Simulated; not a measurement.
The reference is MgO in the rock salt structure (space group Fm-3m, No. 225; a = 4.214 Å). Axes: x, y, z lie along the cube axes.

Method: DFT with PBEsol, PAW potentials and a 420 eV plane-wave cutoff, no spin-orbit coupling.

Before the change:

The gap character is direct at Γ. The band gap is 4.62 eV, the valence-band top at Γ is 0.00, 0.00, 0.00 eV and the shortest interatomic distance comes out as 2.107 Å.

Modification: the cell is compressed by 0.91 % along x with no lateral relaxation; the atoms relax in the strained cell.

**Question.** Predict the new gap character.

**Answer.** The gap character remains direct at Γ.

**Question.** What does the calculation give for the band gap after the change?

**Answer.** The band gap increases by 0.08 eV to 4.70 eV.

**Question.** Predict the new valence-band top at Γ.

**Answer.** The valence-band top at Γ (three highest levels, from the VBM) changes from 0.00, 0.00, 0.00 eV to 0.00, 0.00, -0.02 eV.

No phonon test of stability was made. The base started in P3_121 and relaxed to Fm-3m at this level. Labels are those of the standard path for the cell's own space group.
